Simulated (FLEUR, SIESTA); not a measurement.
A FLEUR input for a self-consistent single point of CrCuO2 (R-3m, 4 atoms in the cell) (DFT, PBE, all-electron FLAPW (FLEUR), scalar-relativistic valence):

Input of the input generator:

```
CrCuO2 FLAPW
&input film=f /
0.2535807178 0.1464048957 0.9561707097
-0.2535807178 0.1464048957 0.9561707097
0.0000000000 -0.2928097913 0.9561707097
11.2053124388
1.0 1.0 1.0

4
29 0.0000000000 0.0000000000 0.0000000000 : 0.00
24 0.5000000000 0.5000000000 0.5000000000 : 3.00
8 0.1066000000 0.1066000000 0.1066000000 : 0.00
8 0.8934000000 0.8934000000 0.8934000000 : 0.00

&comp jspins=2 /
&kpt div1=7 div2=7 div3=7 /
&end /
```

```xml
<?xml version="1.0" encoding="UTF-8" standalone="no"?>
<fleurInput fleurInputVersion="0.39">
   <comment>
      CrCuO2 FLAPW                                                                                        
   </comment>
   <calculationSetup>
      <cutoffs Kmax="4.7" Gmax="18.8" GmaxXC="18.8" numbands="0"/>
      <scfLoop itmax="100" minDistance="0.00001" maxIterBroyd="25" imix="Anderson" alpha="0.05" precondParam="0.0" spinf="2.0"/>
      <coreElectrons ctail="T" frcor="F" kcrel="0" coretail_lmax="0"/>
      <xcFunctional name="pbe" relativisticCorrections="F"/>
      <magnetism jspins="2"/>
      <soc l_soc="F" theta="0.0" phi="0.0" spav="F"/>
      <expertModes spex="0" secvar="F"/>
      <geometryOptimization l_f="T" forcealpha="1.0" forcemix="BFGS" epsdisp="0.00001" epsforce="0.00001"/>
      <ldaU l_linMix="F" mixParam="0.05" spinf="1.0"/>
   </calculationSetup>
   <cell>
      <bzIntegration valenceElectrons="37.0" mode="gauss" fermiSmearingEnergy="0.00734986">
         <kPointListSelection listName="default-1"/>
         <!-- k-points included here -->
         <xi:include xmlns:xi="http://www.w3.org/2001/XInclude" href="kpts.xml"> </xi:include>
      </bzIntegration>
      <!-- symmetry operations included here -->
      <xi:include xmlns:xi="http://www.w3.org/2001/XInclude" href="sym.xml"> </xi:include>
      <bulkLattice scale="1.0">
         <bravaisMatrix>
            <row-1>    2.8414511714041728     1.6405125988884268    10.7141915470176325</row-1>
            <row-2>   -2.8414511714041728     1.6405125988884268    10.7141915470176325</row-2>
            <row-3>    0.0000000000000000    -3.2810251966563220    10.7141915470176325</row-3>
         </bravaisMatrix>
      </bulkLattice>
   </cell>
   <atomSpecies>
      <species name="Copper (Cu)" element="Cu" atomicNumber="29">
         <mtSphere radius="2.04" gridPoints="705" logIncrement="0.017"/>
         <atomicCutoffs lmax="8" lnonsphr="6"/>
         <electronConfig flipSpins="F">
            <coreConfig>(1s1/2) (2s1/2) (2p1/2) (2p3/2) (3s1/2) (3p1/2) (3p3/2)</coreConfig>
            <valenceConfig>(4s1/2) (3d3/2) (3d5/2)</valenceConfig>
            <stateOccupation state="(4s1/2)" spinUp="0.5" spinDown="0.5"/>
         </electronConfig>
         <energyParameters s="4" p="4" d="3" f="4"/>
         <lo type="HELO" l="2" n="4" eDeriv="0"/>
      </species>
      <species name="Chromium (3.000" element="Cr" atomicNumber="24">
         <mtSphere radius="2.40" gridPoints="829" logIncrement="0.015"/>
         <atomicCutoffs lmax="10" lnonsphr="8"/>
         <electronConfig flipSpins="F">
            <coreConfig>(1s1/2) (2s1/2) (2p1/2) (2p3/2)</coreConfig>
            <valenceConfig>(3s1/2) (3p1/2) (3p3/2) (4s1/2) (3d3/2) (3d5/2)</valenceConfig>
            <stateOccupation state="(4s1/2)" spinUp="0.5" spinDown="0.5"/>
            <stateOccupation state="(3d3/2)" spinUp="1.0" spinDown="1.0"/>
            <stateOccupation state="(3d5/2)" spinUp="3.0" spinDown="0.0"/>
         </electronConfig>
         <energyParameters s="4" p="4" d="3" f="4"/>
         <lo type="SCLO" l="0" n="3" eDeriv="0"/>
         <lo type="SCLO" l="1" n="3" eDeriv="0"/>
      </species>
      <species name="Oxygen (O)" element="O" atomicNumber="8">
         <mtSphere radius="1.16" gridPoints="401" logIncrement="0.026"/>
         <atomicCutoffs lmax="6" lnonsphr="4"/>
         <electronConfig flipSpins="F">
            <coreConfig>(1s1/2)</coreConfig>
            <valenceConfig>(2s1/2) (2p1/2) (2p3/2)</valenceConfig>
            <stateOccupation state="(2p1/2)" spinUp="0.6666666667" spinDown="0.6666666667"/>
            <stateOccupation state="(2p3/2)" spinUp="1.333333333" spinDown="1.333333333"/>
         </electronConfig>
         <energyParameters s="2" p="2" d="3" f="4"/>
      </species>
   </atomSpecies>
   <atomGroups>
      <atomGroup species="Copper (Cu)">
         <relPos label="                   1">.0000000000 .0000000000 .0000000000</relPos>
         <force calculate="T" relaxXYZ="TTT"/>
      </atomGroup>
      <atomGroup species="Chromium (3.000">
         <relPos label="                   2">1.000/2.000 1.000/2.000 1.000/2.000</relPos>
         <force calculate="T" relaxXYZ="TTT"/>
      </atomGroup>
      <atomGroup species="Oxygen (O)">
         <relPos label="                   3">.1066000000 .1066000000 .1066000000</relPos>
         <relPos label="                   4">-.1066000000 -.1066000000 -.1066000000</relPos>
         <force calculate="T" relaxXYZ="TTT"/>
      </atomGroup>
   </atomGroups>
   <output dos="F" band="F" slice="F">
      <checks vchk="F" cdinf="F"/>
      <bandDOS minEnergy="-.5*Htr" maxEnergy="0.5*Htr" sigma="0.015" storeEVData="T"/>
      <vacuumDOS vacdos="F" integ="F" star="F" nstars="0" locx1="0.0" locy1="0.0" locx2="0.0" locy2="0.0" nstm="0" tworkf="0.0"/>
      <unfoldingBand unfoldBand="F" supercellX="1" supercellY="1" supercellZ="1"/>
      <plotting iplot="0" polar="F">
         <plot TwoD="T" vec1="  1.0  0.0  0.0" vec2="  0.0  1.0  0.0" vec3="  0.0  0.0  1.0" zero="  0.0  0.0  0.0" file="plot"/>
      </plotting>
      <chargeDensitySlicing numkpt="0" minEigenval="0.0" maxEigenval="0.0" nnne="0" pallst="F"/>
      <specialOutput eonly="F"/>
      <magneticCircularDichroism mcd="F" energyLo="-10.0" energyUp="0.0"/>
   </output>
  <!-- We include the file relax.xml here to enable relaxations (see documentation) -->
  <xi:include xmlns:xi="http://www.w3.org/2001/XInclude" href="relax.xml"> <xi:fallback/> </xi:include>
</fleurInput>
```

### Question
Write the same calculation as an input for SIESTA.

### Answer
One input that does it (others would too):

```
# files in the folder: Cu.psml Cr.psml O.psml (PseudoDojo PBE standard)
SystemName  CrCuO2
SystemLabel CrCuO2

NumberOfAtoms                4
NumberOfSpecies              3
%block ChemicalSpeciesLabel
  1 29 Cu
  2 24 Cr
  3 8 O
%endblock ChemicalSpeciesLabel
LatticeConstant              1.0 Bohr
%block LatticeVectors
     2.841450782    1.640512823   10.714191547
    -2.841450782    1.640512823   10.714191547
     0.000000000   -3.281025646   10.714191547
%endblock LatticeVectors
AtomicCoordinatesFormat      Fractional
%block AtomicCoordinatesAndAtomicSpecies
     0.000000000    0.000000000    0.000000000  1
     0.500000000    0.500000000    0.500000000  2
     0.106600000    0.106600000    0.106600000  3
     0.893400000    0.893400000    0.893400000  3
%endblock AtomicCoordinatesAndAtomicSpecies

XC.functional                GGA
XC.authors                   PBE
PAO.BasisSize                TZP
PAO.EnergyShift              0.01 Ry
MeshCutoff                   300 Ry
%block kgrid.MonkhorstPack
    7   0   0  0.0
    0   7   0  0.0
    0   0   7  0.0
%endblock kgrid.MonkhorstPack
OccupationFunction           MP
OccupationMPOrder            0
ElectronicTemperature        200.0 meV
Spin                         polarized
%block DM.InitSpin
  1 +0.00
  2 +3.00
  3 +0.00
  4 +0.00
%endblock DM.InitSpin

MaxSCFIterations             150
SCF.Mixer.Method             Pulay
SCF.Mixer.Weight             0.1
SCF.Mixer.History            6
SCF.DM.Tolerance             1.0E-05
Diag.ParallelOverK           true
WriteForces                  true
Charge.Mulliken              end
```

Basis settings and potentials, where a program has them, do not carry over. This input uses DFT, GGA PBE, numerical atomic orbitals TZP, PseudoDojo PBE standard norm-conserving potentials (rewritten from UPF to PSML).

The starting cell was generated: these elements placed on a structure prototype, without a prior relaxation; it need not be a known phase or ordering of this composition. Its lattice was rescaled by a random factor within 2.5 % of one.
